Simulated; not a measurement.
Start from AlP in the zinc blende structure (space group F-43m, No. 216; a = 5.470 Å).

Levels (PAW, earlier PAW set): PBEsol (420 eV, scalar-relativistic without spin-orbit coupling); r2SCAN (500 eV, no spin-orbit coupling).

The geometry is relaxed with PBEsol.

| Item | Value |
|---|---|
| PBEsol electron mass | 0.77 mₑ along k, 0.24 mₑ across (at X) |
| PBEsol smallest direct gap | 3.15 eV |
| PBEsol lowest conduction level above the VBM at special points | X 1.45 eV; K 2.32 eV; U 2.32 eV; L 2.71 eV |
| PBEsol hole mass | 0.19, 0.54, 0.54 mₑ (at Γ) |

With r2SCAN at the same geometry, the electron mass becomes 0.76 mₑ along k, 0.25 mₑ across (at X) (PBEsol: 0.77 mₑ along k, 0.24 mₑ across (at X)); the smallest direct gap rises by 0.79 eV (3.15 eV → 3.94 eV); the lowest conduction level above the VBM at special points changes from X 1.45 eV; K 2.32 eV; U 2.32 eV; L 2.71 eV to X 1.92 eV; K 2.80 eV; U 2.80 eV; L 3.30 eV; the hole mass (degenerate bands, along [100]) goes from 0.19, 0.54, 0.54 mₑ (at Γ) to 0.22, 0.54, 0.54 mₑ (at Γ).

Single points use the geometry relaxed with PBEsol. Effective masses come from finite differences of ±0.01 Å⁻¹. Along k means along the line from Γ to the band edge. Stability against distortions was not tested.
